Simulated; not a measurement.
A working input for KRb2PdF6 (Fm-3m, 10 atoms in the cell) (DFT, PBEsol, plane waves, default PAW files made with PBE):

Input:
```yaml
# KRb2PdF6
crystal:
  lattice:
    - [0.000000, 4.478596, 4.478596]
    - [4.478596, 0.000000, 4.478596]
    - [4.478596, 4.478596, 0.000000]
  atoms:
    - { symbol: K, position_ang: [4.478596, 4.478596, 4.478596] }
    - { symbol: Rb, position_ang: [2.239298, 2.239298, 2.239298] }
    - { symbol: Rb, position_ang: [6.717894, 6.717894, 6.717894] }
    - { symbol: Pd, position_ang: [0.000000, 0.000000, 0.000000], spin: 1.0 }
    - { symbol: F, position_ang: [4.478596, 4.478596, 2.014652] }
    - { symbol: F, position_ang: [4.478596, 4.478596, 6.942540] }
    - { symbol: F, position_ang: [2.014652, 4.478596, 4.478596] }
    - { symbol: F, position_ang: [6.942540, 4.478596, 4.478596] }
    - { symbol: F, position_ang: [4.478596, 2.014652, 4.478596] }
    - { symbol: F, position_ang: [4.478596, 6.942540, 4.478596] }
kpoints:
  mp_grid: { grid: [5, 5, 5] }
hamiltonian:
  xc: pbesol
  pseudopotentials: { kind: paw }
magnetization:
  spin_polarized: true
scf:
  occupations: { method: fermi_dirac, width: 0.1 }
output:
  forces: true
  eigenvalues: true
  stress: true
```

The run converged in 15 iterations: free energy E − TS (on the zero of these files) -19664.7423 eV; Fermi level (on the code's own zero) 5.34 eV; pressure 0.31 GPa; largest force (vector length) 0.088 eV/Å; size of the cell's spin moment 0.99 μB. Each of these slips is then made, one at a time:

(1) The atoms' positions shrink with the cell (fractional coordinates kept); only the lattice lines are shown.
```diff
-    - [0.000000, 4.478596, 4.478596]
-    - [4.478596, 0.000000, 4.478596]
-    - [4.478596, 4.478596, 0.000000]
+    - [0.000000, 2.369971, 2.369971]
+    - [2.369971, 0.000000, 2.369971]
+    - [2.369971, 2.369971, 0.000000]
```

(2)
```diff
-  mp_grid: { grid: [5, 5, 5] }
+  mp_grid: { grid: [1, 1, 1] }
```

Task: How does each altered input end?

Result: 
(1) Cell lengths in the wrong unit (bohr against Å). The run ended without a result after 13 iterations.
```
refused after 13 iterations: one_centre_occupation = 2.44e0 (threshold 2.00e0); read on the Pd atom at site 3 (counted from 0), in its partial waves of l = 3. The loop had accepted its state. The figure is how many electrons the atom's PAW partial-wave expansion lays in one spin orbital inside its sphere. Of a state that the partial waves describe, [...]
```

(2) A single k-point for a small metallic cell. The run converged in 11 iterations without an error; against the sound input the free energy rises by 161 meV/atom, the pressure goes from 0.31 to 3.71 GPa, the largest force goes from 0.088 to 0.207 eV/Å and the size of the net moment stays at 0.10 μB/atom.

The starting cell comes from a database of computed structures (which also holds hypothetical and non-ambient phases and stackings), without a prior relaxation at this level. Its lattice was rescaled by a random factor within 2.5 % of one. With one magnetic atom in the cell only a parallel order is possible. The program's pressure includes its estimate of the finite-basis (Pulay) stress.

Left out of this page: 4 runs of the series outside the window shown, repeating another row's setting, or not comparable.
